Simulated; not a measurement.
An ideal cubic perovskite cell is held by its symmetry; such compounds can tilt or shift off centre at room temperature. The starting structures come from a database of crystals and need not be the phases stable at ambient conditions.

## Evanescent states of CsSnBr$_{3}$ (Pm-3m, cubic perovskite, not sure to be the ambient phase, 5 atoms a cell, 39.8 Å³ an atom) along the normal of (001)

These are PBEsol (plane waves, PAW) values and carry that method's errors.

No gap correction and no spin-orbit coupling.

Energies count from the valence-band top; κ is the least over a 6×6 mesh across the current.

```json
[
 {"E (eV)": "0.03", "κ (1/Å)": "0.016", "where": "off Γ"},
 {"E (eV)": "0.07", "κ (1/Å)": "0.026", "where": "off Γ"},
 {"E (eV)": "0.12", "κ (1/Å)": "?", "where": "off Γ"},
 {"E (eV)": "0.17", "κ (1/Å)": "?", "where": "off Γ"},
 {"E (eV)": "0.23", "κ (1/Å)": "?", "where": "off Γ"},
 {"E (eV)": "0.28", "κ (1/Å)": "?", "where": "off Γ"},
 {"E (eV)": "0.33", "κ (1/Å)": "0.028", "where": "off Γ"},
 {"E (eV)": "0.38", "κ (1/Å)": "0.021", "where": "off Γ"}
]
```

Problem. Some entries are withheld; supply them.

Solution. 
- 0.12, κ (1/Å): 0.031
- 0.17, κ (1/Å): 0.033
- 0.23, κ (1/Å): 0.033
- 0.28, κ (1/Å): 0.031
